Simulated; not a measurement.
DFT, PBE, plane waves, the program's default PAW files: diamond-structure Si with 16 Ge on Si sites, atoms displaced (Si48Ge16), unrelaxed at the host's lattice constant, 64 atoms. Basis and mesh were picked for this test and aren't claimed converged.

```json
{
 "cell": "10.86, 10.86, 10.86 Å; 90, 90, 90°",
 "distance_to_the_nearest_atom": "2.25 to 2.37 Å",
 "task": "single point",
 "k mesh": "2×2×2",
 "hamiltonian.xc": "pbe",
 "kind_of_files": "paw",
 "scf.occupations.method": "gaussian",
 "scf.occupations.width": "0.05 eV",
 "output.forces": "true",
 "accuracy": "medium (default)",
 "basis.precision": "auto (default)",
 "basis.xc_grid": "2 (default)",
 "scf.eigensolver.kind": "auto (default)",
 "scf.mixing.algorithm": "auto (default)",
 "scf.mixing.preconditioner": "auto (default)",
 "scf.convergence.dr2_threshold": "1e-06 (default)",
 "scf.lower_state_search": "light (default)",
 "k-points after symmetry": "8",
 "bands_at_the_start": "272",
 "electrons": "416",
 "plane waves at Γ": "25173",
 "cutoff (eV)": "420",
 "FFT grid": "75×75×75",
 "symmetry_operations": "1"
}
```

Machine: one whole node, Arm Neoverse V2, 96 cores on 1 socket, no SMT, 1 L3 cache group.

Each time is the median wall time of two to five repeats, run one at a time on the otherwise empty machine; start-up is included. Processes are pinned to neighbouring cores unless said otherwise. The times hold for this build (release build for Arm (Neoverse V2), one process with threads). Scratch files lie in a memory file system.

All on 32 threads. The candidates, on 32 cores each, agree within 1.0 meV/atom in energy, 10 meV/Å in forces (largest component):
A. --max-ram 200GiB
B. --max-ram 5990MiB
C. --max-ram 14770MiB
D. --max-ram 4430MiB

### Question
Which would you take for the shortest time to solution?

### Answer
A and C, at 6.7 s to 6.8 s, level within 8 % or the scatter of repeats. At the other end D takes 1.7× as long.

```
candidate  wall time            repeats  SCF iterations (all cycles of the run, searches included)
---------  ---------  -----------------  ---------------------------------------------------------
A              6.7 s  3 runs within 1 %                                                          6
C              6.8 s  3 runs within 1 %                                                          6
B              8.5 s  3 runs within 1 %                                                          6
D               11 s  3 runs within 1 %                                                          6
```

From the slowest to the fastest: The largest move is in band solves (diag): 7.5 s to 5.1 s. As resolved by the program: eigensolver slots 1 against 7.

Keys are those of the program.
